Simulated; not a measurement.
Base system: BeF2 in the rutile structure (space group P4_2/mnm, No. 136; a = 4.228 Å, c = 2.540 Å; a hypothetical phase, not in the database extracts checked).

Computed with PBEsol (PAW, spin-orbit coupling left out).

Before the change:

The gap character is direct at Γ and the smallest direct gap is 8.93 eV. The band gap is 8.93 eV and the c/a ratio is 0.601.

Perturbation: Cl takes the place of F on all its sites, then cell and atoms are relaxed.

Tabulated Pauling electronegativity and covalent radius: F 3.98, 0.57 Å; Cl 3.16, 1.02 Å.

### Question
Predict the new gap character.

### Answer
The gap character goes from direct at Γ to indirect, Γ → A–Z (44 % along).

### Question
Predict the new smallest direct gap.

### Answer
The smallest direct gap decreases by 3.285 eV, from 8.93 eV to 5.64 eV.

### Question
Predict the new band gap.

### Answer
The band gap decreases by 3.71 eV, from 8.93 eV to 5.22 eV.

### Question
How does this affect the c/a ratio?

### Answer
The c/a ratio decreases by 0.0733 (0.601 → 0.527).

Whether these cells are dynamically stable was not tested. As relaxed here, BeCl2 is a hypothetical phase, not in the database extracts checked. It keeps the space group P4_2/mnm but not rutile's sixfold coordination: each Be has four Cl neighbours at 2.13 Å, all in one plane with it, where it had six F neighbours before. The changes in gap and c/a include this change of bonding.
